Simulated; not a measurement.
Cell and atoms of amorphous Si28C16N24H16:

```
C4H4N6Si7
1.0
    9.96545     0.00000     0.00000
    0.00000     9.96545     0.00000
    0.00000     0.00000     9.96545
Si C N H
28 16 24 16
Cartesian
  3.78946   8.64544   3.09557
  8.65083   0.72237   5.09243
  1.97436   4.68059   1.60827
  8.18477   3.69789   9.67718
  1.88498   0.72337   7.49801
  1.94913   1.09343   5.02055
  8.88352   2.01460   1.15652
  3.43941   5.45623   4.34333
  6.85865   0.24696   0.62369
  3.42141   6.20913   8.61040
  4.41279   2.56539   6.39527
  0.32664   2.46306   2.94384
  8.39636   3.67315   6.37000
  6.49234   4.07497   4.39939
  1.76520   6.99623   3.13163
  7.25811   6.67755   5.70528
  8.00815   6.81934   8.72708
  9.38262   0.45767   9.31569
  7.02908   1.83975   7.68497
  0.63906   4.51958   4.14187
  1.43559   8.08366   0.78697
  7.20028   8.64855   2.94875
  2.09065   0.27925   9.84540
  9.10453   8.34998   0.26355
  1.09632   6.73688   5.90755
  6.13977   1.26043   3.47236
  5.37585   8.55435   7.33457
  5.36256   4.12088   8.41774
  9.16660   9.72925   6.66917
  6.88805   1.87563   1.63760
  6.70961   3.22965   0.94246
  6.56800   4.44719   1.60089
  7.44843   2.07875   5.79245
  7.13405   9.10498   8.01113
  2.05007   8.28178   6.06581
  4.23973   0.49108   3.63654
  7.34329   0.38865   8.81214
  9.03513   5.31354   9.40217
  3.40817   5.31234   6.93858
  8.17828   8.73991   7.16235
  5.36276   8.69972   2.09758
  9.92936   0.58684   7.51694
  3.48999   4.19791   0.65518
  6.08709   2.39036   5.00745
  7.39014   0.06121   3.98085
  2.68982   1.99384   6.41307
  0.07298   4.12669   5.84156
  4.36016   7.64702   8.53472
  5.73297   7.35616   6.03763
  1.70715   6.45124   1.50923
  0.54371   6.35018   4.21470
  5.38227   2.39186   7.85522
  0.29492   1.29224   4.35221
  2.62975   5.63665   5.89968
  3.33599   1.33659   3.99095
  5.35215   9.38125   1.00520
  2.32695   4.54676   3.41605
  3.93681   4.69981   9.46486
  7.69077   7.14501   3.88979
  7.38853   4.93902   5.60971
  6.69402   4.74542   2.91931
  1.95946   8.70684   2.60031
  8.31822   7.30844   6.91280
  4.28502   4.32358   6.90075
  8.15840   3.16502   8.01909
  7.98288   8.99527   1.45850
  3.46079   7.03228   3.69232
  2.01773   9.61228   6.03863
  2.66859   7.95294   6.92786
  7.30526   6.25636   3.36452
  4.80968   4.87654   4.56693
  1.69571   2.18945   2.40946
  9.88855   5.02847   8.76019
  8.73435   7.00038   3.86217
  3.86840   3.19158   0.89340
  1.43465   9.53217   2.91179
  0.79501   3.59384   6.34785
  9.46916   5.72680   0.35753
  4.95044   6.75050   0.96737
  5.02832   7.40384   5.30286
  6.51176   5.32276   0.94063
  1.99705   6.48072   8.95146
  4.64030   6.27006   1.45668
  4.16125   8.28405   9.32330
```

Methods: PBE, scalar-relativistic without spin-orbit coupling; r2SCAN, scalar-relativistic without spin-orbit coupling; HSE06, scalar-relativistic without spin-orbit coupling. Neutral PBE cell, which sets geometry, pressure and energy: sampling: a 2×2×2 Γ-centred mesh; Fermi-Dirac width 0.02 eV; no spin polarisation. Exact exchange is cut at the faces of this 10 Å cell, which leaves hybrid gaps a finite-size error.

Preparation: random packing, a CHGNet melt and quench, and a DFT relaxation. N atoms were pushed apart under 1.9 Å during the dynamics, to hinder bonds among them. The hot cell started wider than the set density and was brought back towards it in steps. It is the lowest in DFT energy of 2 quenches. It is a model cell: composition and starting density were chosen by hand, and all elements were melted together. No dispersion term was used. The simulated quench is rapid and tends to freeze in more defects than a deposited or slowly cooled glass has. Values belong to this one cell and scatter from quench to quench. The volume was held where the preparation left it. The cell holds free molecules (1 H2).

**Question.** Give the pressure, the energy against reference phases and the spacing of the highest filled and lowest empty levels.

**Answer.** 
```yaml
Pressure on a 2×2×2 Γ-centred mesh: -11.8 kbar
Largest force and stress component on that mesh (the relaxation ran on the zone centre alone): 0.26 eV/Å and 3.3 GPa
Energy relative to beta Si3N4 + 6H silicon carbide + CH4 gas + graphite (lowest mix at this level among the phases computed, not always the ambient ones): 0.679 eV/atom
Gap on a 2×2×2 Γ-centred mesh (PBE): 0.10 eV
Gap at the zone centre (PBE): 0.36 eV
Level spacing at the Fermi energy at the zone centre (r2SCAN, a state with unpaired spins): 0.50 eV
Level spacing at the Fermi energy at the zone centre (HSE06, a state with unpaired spins): 0.84 eV
Distance between the nearest levels spread over more than a fifth of the atoms or a third of the atoms of their main element (six at least) (PBE, zone centre): 0.36 eV
```

**Question.** At PBE and the zone centre, how localised are the states just below and above the Fermi level (participation number: the atoms over which a state spreads)?

**Answer.** The highest filled state is spread over 13.2 atoms' worth, largest on Si27, with weights by element (charge in smoothed Voronoi cells) Si 0.61, N 0.17, C 0.16. The lowest empty state is spread over 26.3 atoms' worth, largest on Si17, with weights by element (charge in smoothed Voronoi cells) Si 0.54, N 0.21, C 0.18.

So small a spacing is near the smearing width and the bands' dispersion over the mesh, so it is a value of this cell and mesh.

Bonds are counted up to Si-Si 2.60 Å, Si-C 2.19 Å, Si-N 2.14 Å, Si-H 1.70 Å, C-C 1.78 Å, C-N 1.64 Å, C-H 1.32 Å, N-N 1.70 Å, N-H 1.30 Å, H-H 0.90 Å. Two cations that share two anions don't count as bonded, nor two that share one unless they lie closer than Si-Si 2.38 Å, Si-C 2.00 Å, C-C 1.63 Å.

A PBE run started with 1 μB on atoms that lack a bond or may hold spare charge lost its moments; other starts weren't tried.
